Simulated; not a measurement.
# BP, response to strain

The reference is BP in the zinc blende structure (space group F-43m, No. 216; a = 4.548 Å). Axes: x, y, z lie along the cube axes.

Strains are applied to the cell and any free atomic positions relax.

Calculations: Kohn–Sham DFT with the PBE functional, run with PAW and 420 eV plane waves, no spin-orbit coupling.

Notes on the quantities. energy relative to the base: free energy F.

```csv
case,band gap,gap character,energy relative to the base,smallest direct gap
base,1.25 eV,–,0 meV/atom,3.39 eV
tensor shear ε_xy = +2.00 %,0.89 eV,"indirect, Γ → X",(withheld),(withheld)
tensor shear ε_xy = +0.86 %,1.15 eV,"indirect, Γ → k = (0.417, 0.417, 0) in the run's primitive reciprocal basis",+2.0 meV/atom,3.18 eV
tensor shear ε_xy = +0.57 %,1.19 eV,"indirect, Γ → k = (0.417, 0.417, 0) in the run's primitive reciprocal basis",+0.9 meV/atom,3.25 eV
tensor shear ε_xy = +1.43 %,1.04 eV,"indirect, Γ → Γ–X (89 % along)",+5.5 meV/atom,3.04 eV
tensor shear ε_xy = +1.14 %,1.10 eV,"indirect, Γ → Γ–X (89 % along)",+3.5 meV/atom,3.11 eV
tensor shear ε_xy = +0.29 %,1.22 eV,"indirect, Γ → k = (0.417, 0.417, 0) in the run's primitive reciprocal basis",+0.2 meV/atom,3.32 eV
```

**Question.** Some entries are withheld; estimate them.

**Answer.** 
- tensor shear ε_xy = +2.00 %, energy relative to the base: +11 meV/atom
- tensor shear ε_xy = +2.00 %, smallest direct gap: 2.90 eV

No phonon test of stability was made. Labels are those of the standard path for the cell's own space group.
